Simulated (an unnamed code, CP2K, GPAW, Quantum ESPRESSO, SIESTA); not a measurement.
Code comparison for a (001) slab of BP (cut from a parent of space group no. 216; 8 atoms in the cell)

Self-consistent single point, at a second geometry (lattice scaled in the plane by 0.98). First geometry:

```xyz
8
Lattice="3.2103 0.0000 0.0000 -3.2103 3.2103 0.0000 0.0000 0.0000 19.9450" Properties=species:S:1:pos:R:3 pbc="T T T"
B     -0.0615    -0.1076     9.4507
B     -1.5058     1.5726     6.9607
B      0.0545    -0.0516    13.8201
B     -1.6546     1.7055    11.7056
P      0.0751     1.5387     8.3508
P      1.6368     0.0764     6.0107
P     -0.0913     1.6181    12.7799
P      1.5468     0.0683    10.7015
```

Shared settings, as the unnamed code writes them: kpoints.mp_grid.grid = 6 5 1; scf.occupations.method = fermi_dirac; scf.occupations.width = 0.1 eV. Potentials and cutoffs stand in the table.

```json
[
 {"code": "SIESTA", "model": "GGA PBE, numerical atomic orbitals DZP, PseudoDojo PBE standard norm-conserving potentials (rewritten from UPF to PSML)", "ΔF from the first geometry (meV/atom)": "18.3", "largest force (eV/Å)": "5.073", "cutoff": "grid 300 Ry"},
 {"code": "unnamed code", "model": "PBE, default PAW files", "ΔF from the first geometry (meV/atom)": "9.9", "largest force (eV/Å)": "4.647", "cutoff": "420 eV"},
 {"code": "GPAW", "model": "PBE, GPAW PAW datasets PBE (gpaw-data 1.0.1)", "ΔF from the first geometry (meV/atom)": "11.0", "largest force (eV/Å)": "4.676", "cutoff": "950 eV"},
 {"code": "CP2K", "model": "PBE, GPW, DZVP-MOLOPT-SR-GTH basis, GTH-PBE potentials (GTH_POTENTIALS)", "ΔF from the first geometry (meV/atom)": "10.1", "largest force (eV/Å)": "4.739", "cutoff": "grid 400 Ry"},
 {"code": "Quantum ESPRESSO", "model": "PBE, PseudoDojo standard norm-conserving (PBE) pseudopotentials", "ΔF from the first geometry (meV/atom)": "10.2", "largest force (eV/Å)": "4.633", "cutoff": "80 Ry"}
]
```

Size of the force on each atom (eV/Å): Sizes of forces hide their directions.

```tsv
code	B1	B2	B3	B4	P5	P6	P7	P8
SIESTA	1.722	5.073	1.444	1.194	1.950	3.979	2.865	3.383
unnamed code	1.640	4.647	1.398	1.100	1.806	3.501	2.820	3.198
GPAW	1.646	4.676	1.396	1.107	1.818	3.541	2.832	3.216
CP2K	1.693	4.739	1.406	1.127	1.835	3.574	2.830	3.263
Quantum ESPRESSO	1.648	4.633	1.399	1.102	1.828	3.465	2.801	3.198
```

On the unnamed code's run: spin polarisation is off, though cut faces can carry moments; the slab shows no gap. The two faces of this cut differ, and no dipole correction was used.

The spread over the programs that give each value: ΔF from the first geometry within 8.4 meV/atom; largest force within 0.440 eV/Å.

SIESTA and CP2K use small atom-centred bases, whose incompleteness enters pressures, forces and empty levels differently from a plane-wave cutoff. In the force vectors, SIESTA (by 0.489) and CP2K (by 0.098) lie more than 0.08 eV/Å from the median of the plane-wave programs.

The shared mesh is coarse (it stands for a supercell whose shortest vector is 16 Å), so the values are not converged in it.

The starting cell has typed, rounded lattice constants, without a prior relaxation at this level. The slab is cut from that crystal, and its faces are unrelaxed. Its atoms were displaced at random. For this run, on top of that: lattice scaled in the plane by 0.98.

Keys are those of the unnamed code.
